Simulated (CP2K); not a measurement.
CP2K run on InCuS2 (I-42d, 8 atoms in the cell): self-consistent single point.

Level of theory: LDA (Pade form), GPW, DZVP-MOLOPT-SR-GTH basis, GTH-PADE potentials (GTH_POTENTIALS) in CP2K.

```xyz
8
Lattice="6.8979 0.0000 0.0000 2.3464 6.4866 0.0000 -4.6222 -3.2433 3.9621" Properties=species:S:1:pos:R:3 pbc="T T T"
In     4.6222     3.2433     0.0000
In     1.1732     3.2433     1.9810
Cu     3.4490     0.0000     1.9810
Cu     0.0000     0.0000     0.0000
S      5.7122     4.1475     2.0951
S     -2.3590     0.9042     3.8480
S      1.2211     0.7174     1.8669
S      4.6700     0.7174     0.1141
```

Reference input (self-consistent single point, DFT PBE, GPW, DZVP-MOLOPT-SR-GTH basis, GTH-PBE potentials (GTH_POTENTIALS)): CUTOFF = 600 Ry; REL_CUTOFF = 50 Ry; SMEAR/METHOD = FERMI_DIRAC; ELECTRONIC_TEMPERATURE = 580.23 K; KPOINTS/SCHEME = MONKHORST-PACK 4 4 4; GAMMA_CENTERED = T; XC_FUNCTIONAL = PBE; In/BASIS_SET = DZVP-MOLOPT-SR-GTH-q13; In/POTENTIAL = GTH-PBE-q13; Cu/BASIS_SET = DZVP-MOLOPT-SR-GTH-q11; Cu/POTENTIAL = GTH-PBE-q11; S/BASIS_SET = DZVP-MOLOPT-SR-GTH-q6. This run's input differs from it in these lines:

```diff
@@ -44,3 +44,3 @@
     &XC
-      &XC_FUNCTIONAL PBE
+      &XC_FUNCTIONAL PADE
       &END XC_FUNCTIONAL
@@ -81,3 +81,3 @@
       BASIS_SET DZVP-MOLOPT-SR-GTH-q13
-      POTENTIAL GTH-PBE-q13
+      POTENTIAL GTH-PADE-q13
     &END KIND
@@ -85,3 +85,3 @@
       BASIS_SET DZVP-MOLOPT-SR-GTH-q11
-      POTENTIAL GTH-PBE-q11
+      POTENTIAL GTH-PADE-q11
     &END KIND
@@ -89,3 +89,3 @@
       BASIS_SET DZVP-MOLOPT-SR-GTH-q6
-      POTENTIAL GTH-PBE-q6
+      POTENTIAL GTH-PADE-q6
     &END KIND
```

Output, abridged:

```
 SCF WAVEFUNCTION OPTIMIZATION

  Step     Update method      Time    Convergence         Total energy    Change
     1 NoMix/Diag. 0.30E+00      -     0.82962843      -250.1096632420 -2.50E+02
     2 Broy./Diag. 0.30E+00      -     0.40834744      -252.9679469116 -2.86E+00
     3 Broy./Diag. 0.30E+00      -     0.08518084      -249.4959509867  3.47E+00
     4 Broy./Diag. 0.30E+00      -     0.19882710      -249.9825078603 -4.87E-01
     5 Broy./Diag. 0.30E+00      -     0.03743065      -250.4238941929 -4.41E-01
     6 Broy./Diag. 0.30E+00      -     0.01352993      -249.8813636227  5.43E-01
   [... 4 lines left out ...]
    11 Broy./Diag. 0.30E+00      -     0.00002139      -249.9984392563 -4.84E-06
    12 Broy./Diag. 0.30E+00      -     0.00001786      -249.9986622627 -2.23E-04
    13 Broy./Diag. 0.30E+00      -     0.00000558      -249.9987565976 -9.43E-05
    14 Broy./Diag. 0.30E+00      -     0.00000099      -249.9987290569  2.75E-05
  *** SCF run converged in    14 steps ***

  Overlap energy of the core charge distribution:               0.00000000714523
  Self energy of the core charge distribution:               -405.42572230143355
  Core Hamiltonian energy:                                    120.54931901767560
  Hartree energy:                                              73.56399820238607
  Exchange-correlation energy:                                -38.68616310083174
  Electronic entropic energy:                                  -0.00016088181545
  Fermi energy:                                                 0.15689122303043

  Total energy:                                              -249.99872905691936
  Total energy (extrapolated to T->0):                       -249.99864861601162

   [... lines left out ...]

 STRESS| Analytical stress tensor [bar]
 STRESS|                        x                   y                   z
 STRESS|      x       -5.75876411603E+04  -7.90893351552E+02  -1.92146417048E-01
 STRESS|      y       -7.90893351552E+02  -5.70153327248E+04  -1.76806454096E-01
 STRESS|      z       -1.92146417048E-01  -1.76806454096E-01  -5.64605265476E+04
 STRESS| 1/3 Trace                                            -5.70211668109E+04
```

The run converged in 14 iterations. Against the reference run the pressure goes from -0.32 to -5.70 GPa and the largest force goes from 0.022 to 0.104 eV/Å.

The starting cell comes from a database of computed structures (which also holds hypothetical and non-ambient phases and stackings), without a prior relaxation at this level. Its lattice was rescaled by a random factor within 2.5 % of one. Spin polarisation is off. Values carry the incompleteness of an atom-centred basis. With a pressure of about -6 GPa the cell is away from its equilibrium volume at this level. The run gives no clean gap (levels at the Fermi energy touch, overlap or are partly filled at this smearing), which alone does not show that the compound is a metal.

Cost on one core of a shared machine: roughly 3 min.
